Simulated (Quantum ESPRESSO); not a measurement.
Quantum ESPRESSO run on SrTe (I4mm, 2 atoms in the cell): self-consistent single point.

Computed with LDA (PZ), GBRV 1.5 ultrasoft (LDA) pseudopotentials (plane waves; Quantum ESPRESSO 7.5).

The change in words: 1 x 1 x 1 supercell, one Te atom moved by 0.02 angstrom along z. Reference geometry:
```
SrTe
1.0
    0.00000     3.33999     3.33999
    3.33999     0.00000     3.33999
    3.33999     3.33999     0.00000
Sr Te
1 1
Direct
  0.00000   0.00000   0.00000
  0.50000   0.50000   0.50000
```

Reference input (self-consistent single point, DFT, LDA (PZ), plane waves, GBRV 1.5 ultrasoft (LDA) pseudopotentials): ecutwfc = 40 Ry; ecutrho = 200 Ry; occupations = smearing; smearing = fd; degauss = 0.0036749 Ry; potentials = {Sr: sr_lda_v1.uspp.F.UPF, Te: te_lda_v1.uspp.F.UPF}; K_POINTS = automatic 7 7 7 0 0 0; conv_thr = 1e-11 Ry; mixing_beta = 0.3. This run's input differs from it in these lines:

```diff
@@ -31,3 +31,3 @@
 Sr    0.000000000    0.000000000    0.000000000
-Te    0.500000000    0.500000000    0.500000000
+Te    0.502994000    0.502994000    0.497006000
 K_POINTS automatic
```

Log, with long lists cut:

```
     Self-consistent Calculation

     iteration #  1     ecut=    40.00 Ry     beta= 0.30

     Threshold (ethr) on eigenvalues was too large:
     Diagonalizing with lowered threshold

     negative rho (up, down):  6.458E-02 0.000E+00

     total energy              =     -97.00616082 Ry
     estimated scf accuracy    <       0.08599123 Ry

     iteration #  2     ecut=    40.00 Ry     beta= 0.30

     negative rho (up, down):  6.530E-02 0.000E+00

     total energy              =     -97.00557164 Ry
     estimated scf accuracy    <       0.01650002 Ry

     iteration #  3     ecut=    40.00 Ry     beta= 0.30

     negative rho (up, down):  6.619E-02 0.000E+00

     total energy              =     -97.00880371 Ry
     estimated scf accuracy    <       0.00167531 Ry

   [... 9 blocks of this kind left out ...]

     iteration # 13     ecut=    40.00 Ry     beta= 0.30

     negative rho (up, down):  6.636E-02 0.000E+00

     total energy              =     -97.00899326 Ry
     estimated scf accuracy    <          2.2E-11 Ry

     iteration # 14     ecut=    40.00 Ry     beta= 0.30

     negative rho (up, down):  6.636E-02 0.000E+00
     End of self-consistent calculation

     the Fermi energy is     5.9629 ev

!    total energy              =     -97.00899326 Ry
     estimated scf accuracy    <          2.2E-13 Ry
     smearing contrib. (-TS)   =      -0.00000000 Ry
     internal energy E=F+TS    =     -97.00899326 Ry

     convergence has been achieved in  14 iterations

     negative rho (up, down):  6.636E-02 0.000E+00

     Forces acting on atoms (cartesian axes, Ry/au):

     atom    1 type  1   force =     0.00000000    0.00000000    0.00171409
     atom    2 type  2   force =     0.00000000    0.00000000   -0.00171409

     Total force =     0.002424     Total SCF correction =     0.000000

     negative rho (up, down):  6.636E-02 0.000E+00
          total   stress  (Ry/bohr**3)                   (kbar)     P=      -23.80
  -0.00016211  -0.00000000  -0.00000000          -23.85       -0.00       -0.00
  -0.00000000  -0.00016211  -0.00000000           -0.00      -23.85       -0.00
  -0.00000000  -0.00000000  -0.00016111           -0.00       -0.00      -23.70

   JOB DONE.
```

The run converged in 14 iterations. Against the reference run the free energy hardly moves (within 1 meV/atom), the pressure stays at -2.38 GPa, the largest force goes from 0.000 to 0.044 eV/Å and the gap on the mesh hardly changes (1.642 to 1.643 eV). The full log also holds: “c_bands:  1 eigenvalues not converged”.

The starting cell has typed, rounded lattice constants, without a prior relaxation at this level. Its lattice was rescaled by up to half a per cent. For this run, on top of that: 1 x 1 x 1 supercell, one Te atom moved by 0.02 angstrom along z. Spin-orbit coupling is off.
